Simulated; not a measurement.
```xyz
24
Lattice="7.2681 0.0000 0.0000 0.0000 6.8289 0.0000 0.0000 0.0000 12.6166" Properties=species:S:1:pos:R:3 pbc="T T T"
Cd    -0.0180     0.0183     0.0275
S      0.0165     2.5877    -0.0263
Cd     4.8634     3.4327     0.0275
S      4.8289     6.0022    -0.0263
Cd     3.6280     0.0134     2.0866
S      3.6401     2.5851     2.1116
Cd     1.2173     3.4278     2.0866
S      1.2053     5.9995     2.1116
Cd    -0.0099     0.0220     4.1985
S      0.0106     2.5938     4.1985
Cd     4.8553     3.4365     4.1985
S      4.8347     6.0082     4.1985
Cd     3.6280     0.0134     6.3103
S      3.6401     2.5851     6.2853
Cd     1.2173     3.4278     6.3103
S      1.2053     5.9995     6.2853
Cd    -0.0180     0.0183     8.3694
S      0.0165     2.5877     8.4232
Cd     4.8634     3.4327     8.3694
S      4.8289     6.0022     8.4232
Mg     3.7184    -0.1052    10.5068
Se     3.5839     2.4865    10.5068
Mg     1.1270     3.3092    10.5068
Se     1.2615     5.9009    10.5068
```

Level of theory: PBE (plane waves to 420 eV, PAW). No spin–orbit coupling; PBE gaps are too small against experiment. Its k-point mesh 4×4×2, Fermi–Dirac width 0.01 eV.

**Question.** This cell holds two materials in layers. Name them, and give its gap.

**Answer.** A (11-20) superlattice of 5 layers of CdS and 1 of MgSe (both in the wurtzite type), in-plane lattice that of CdS; the cell holds Cd10S10Mg2Se2 (MgSe held in this type, which need not be the stable form).
```
Item                                                                                              Result
-----------------------------------------------------------------------  -------------------------------
strain of bulk MgSe held on this lattice, in plane and along the normal  -1.43 and -0.52 %, then +1.05 %
PBE gap of the superlattice over the mesh and listed points off it                               1.35 eV
```
